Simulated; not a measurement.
Cells marked so need not be the phases stable at ambient conditions, and some may be hypothetical.

The gap is the functional's own, uncorrected, and κ follows it; spin-orbit coupling is left out. Mid-gap values are interpolated between the computed energies.

A. SiO₂ (P3_221, 9 atoms a cell, 12.6 Å³ an atom), along the normal of (110)
B. AlN (F-43m, zinc blende, not the ambient phase, which is wurtzite, 2 atoms a cell, 10.4 Å³ an atom), along the normal of (001)
C. CuI (P6_3mc, wurtzite, not sure to be the ambient phase, 4 atoms a cell, 27.2 Å³ an atom), along the normal of (100)
D. Si(CN₂)₂ (Pn-3m, not sure to be the ambient phase, 14 atoms a cell, 21.3 Å³ an atom, -2 GPa at this level), along the normal of (001)

Problem. Order them by mid-gap decay constant of the slowest evanescent state (highest first) at the level r2SCAN.

Solution. A (0.51 1/Å), D (0.46 1/Å), B (0.30 1/Å), C (0.15 1/Å)
